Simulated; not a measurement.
# Os on the Si site (Os_Si) in silicon

Level of theory: PBE, PAW (plane waves to 420 eV). A supercell of 64 sites (2×2×2 repeats of a cell of 8 atoms) was used; the energies come from a 2×2×2 shifted sampling of its zone. Site at the start: the Si site. Finite-size correction: monopole term and site-potential alignment. Dielectric constants: PBE linear response of the host. Host gap at this level: 0.61 eV. A cell of this size leaves errors of a few tenths of an eV. PBE underestimates the host's gap, which shifts levels and can delocalise carriers. Spin–orbit coupling is left out. Each state is the lowest found from its start.

Formation energies E_f are given with the Fermi level at the valence-band maximum. Chemical conditions: host crystal and elements as references (Δμ(Si) = 0.00 eV, Δμ(Os) = 0.00 eV; Os taken from its element, since no compound that bounds it was computed at this level; only phases computed here count, gases as isolated molecules at 0 K). Reference phases: Os: hcp Os, Si: silicon.

Charges with a result: +2, +1, 0, −1. Others weren't obtained, and one of them could lie lower, also by skipping a charge.

```csv
charge,moment (μB),point group,largest move off a lattice site (Å),image correction with alignment (eV),"E_f, host crystal and elements as references (eV)"
+2†,not spin-polarised,–,0.04,0.54,–
+1†,quenched,–,0.04,0.19,–
0,not spin-polarised,Td,0.04,0.00,1.46
−1*,1.0,–,0.05,–,–
```

* At this level the carrier isn't localised at the defect: at charge −1 electrons occupy the conduction band. Such a state is shallow or no state of the defect, and this cell gives it no level.

† Not settled in this cell, so no level is given: charge +2: a level filled in part, level within 0.1 eV of a band edge or past it; charge +1: a level filled in part, level within 0.1 eV of a band edge or past it.

Point groups are those of the whole cell at tolerances of 0.03 and 0.1 Å ("near" where only the looser one holds); none is given for unsettled states.

Starting moments that weren't kept: charge +1 began with 1 μB and ended with 0.0.

All states together cost roughly 40 core-minutes.
